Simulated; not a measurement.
A run: Sn with a change (biaxial strain +1.04 %, plane normal [001], relaxed out of plane); PBE, PAW, 420 eV (no spin-orbit coupling).

Input:

Input:
```yaml
crystal:
  lattice:
    - [0, 0, -3.1862337918]
    - [-3.0056803364, -3.0056803364, -1.5931168959]
    - [-3.0056803364, 3.0056803364, -1.5931168959]
  atoms:
    - { symbol: Sn, position: [0.25, 0.5, 0.5] }
    - { symbol: Sn, position: [0, 0, 0] }
basis: { ecutwfc: 420, ecutrho_ratio: 4, xc_grid: 2, fft_grid_basis: typed }
kpoints: { mp_grid: { grid: [20, 20, 20] } }
hamiltonian:
  xc: pbe
  dispersion: none
  pseudopotentials: { kind: paw }
scf: { occupations: { method: fermi_dirac, width: 0.1 }, convergence: { dr2_threshold: 0.0000000002 } }
output: { forces: true, stress: true }
checkpoint: { write: state.ck, write_every: 1000 }
```

Output (explanatory and most iteration lines left out):

```
Pseudopotential: Sn, paw, valence charge 14
Crystal: 2 atoms, lattice volume = 57.570 Å³
Basis set: ecut = 420 eV, 1141 PW (Γ), exchange–correlation on 48×64×64 points (8 copies of the dense FFT grid, shifted against one another)
Bands: 18, of which v1, the nominal top of the filled ones, is band 14 counted from 1 (13 counted from 0)
Symmetry: 16 space group operations
Space group: I41/amd (ITA 141), of the structure as read, at distance tolerance 3.9e-5 Å
k-points: 641 of 8000
Functional: x = pbe(κ = 0.804, μ = 0.2195149727645171), c = pbe(β = 0.06672455060314922)
SCF iter   1: F=—  HF=-12048.356926 eV  |F-HF|=—  |Δ(HF+E_count)|=         —  Δρ=8.41e-4  dr2=2.32e-4  ethr=1.77e-3  ⟨swp⟩=5.6  Hψ=57519  notcnv=0
SCF iter   2: F=—  HF=-12048.355690 eV  |F-HF|=—  |Δ(HF+E_count)|=   1.24e-3  Δρ=5.14e-4  dr2=1.10e-4  ethr=8.28e-7  ⟨swp⟩=2.3  Hψ=25788  notcnv=0
SCF 1 converged in 8 iterations: F = -12048.355750 eV  dr2 = 3.74e-11
SCF converged after 8 iterations
Free energy (F): -12048.355750 eV
Internal energy: -12048.321836 eV  (E = F + TS)
E sigma→0 (E₀):  -12048.338793 eV
Entropy (-TS):   -0.033914 eV (-16.957 meV/atom)
Fermi energy:    9.862387 eV
--- Forces (eV/Å), atoms counted from 1 ---
  atom   1  Sn    -0.00000000     0.00000000     0.00000000
  atom   2  Sn     0.00000000     0.00000000     0.00000000
--- Stress (GPa, compression-positive) ---
       -0.909510       0.000000      -0.000000
        0.000000      -0.909510       0.000000
        0.000000       0.000000       0.193701
  P = ⅓ Tr σ = -0.5418 GPa (-5.418 kbar)
```

The cell, strained β-Sn, was relaxed in a doubled cell (20×20×15 k-points) and then solved in the primitive one on another k-mesh. The out-of-plane stress was 0.0006 GPa at the end of the relaxation, so the 0.19 GPa printed here is a numerical residue of the change of cell and mesh, not an effect of the strain. No phonon test of stability was made. The cell was made from Sn (space group I4_1/amd, No. 141) by this change: biaxial strain +1.04 %, plane normal [001], relaxed out of plane.
